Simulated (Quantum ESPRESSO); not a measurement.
Quantum ESPRESSO is run on InPS₄ (I-4, 6 atoms in the cell), and the run fails. The aim is a self-consistent single point with DFT, PBEsol, plane waves, PseudoDojo standard norm-conserving (PBESOL) pseudopotentials.

Cell that was meant: a = 5.9122 Å, b = 5.9122 Å, c = 5.9122 Å, α = 124.38°, β = 124.38°, γ = 82.56°.

Part of the input:

```fortran
In    0.0000000000    0.0000000000    0.0000000000
P     0.4665087551    0.0000000000    0.3757456463
K_POINTS automatic
6 6 6
```

Output, abridged:

```
     This program is part of the open-source Quantum ESPRESSO suite
     for quantum simulation of materials; please cite

 %%%%%%%%%%%%%%%%%%%%%%%%%%%%%%%%%%%%%%%%%%%%%%%%%%%%%%%%%%%%%%%%%%%%%%%%%%%%%%
     Error in routine card_kpoints (1):
      end of file while reading automatic k points
 %%%%%%%%%%%%%%%%%%%%%%%%%%%%%%%%%%%%%%%%%%%%%%%%%%%%%%%%%%%%%%%%%%%%%%%%%%%%%%

     stopping ...
```

Question: From the messages shown, name the fault and mend the input.

Answer: The fault is an automatic mesh without its three shifts. The card takes six integers. To fix it, add the shifts. The program stopped before any SCF iteration.

An input that runs soundly differs in these lines (not the only fix; some lines may just follow from the change or write a value another way):
```diff
-6 6 6
+6 6 6  0 0 0
```

With that input, the run converged in 11 iterations: free energy E − TS -3193.6251 eV; top of the valence band (on the code's own zero) 5.19 eV; gap on the k-point mesh 2.48 eV; pressure 5.52 GPa; largest force (vector length) 0.949 eV/Å (DFT, PBEsol, plane waves, PseudoDojo standard norm-conserving (PBESOL) pseudopotentials).

On the sound input: the starting cell comes from a database of published, mostly measured structures (it also holds non-ambient and calculated ones), without a prior relaxation at this level. Its lattice was rescaled by a random factor within 2.5 % of one. With a pressure of about 6 GPa the cell is away from its equilibrium volume at this level.
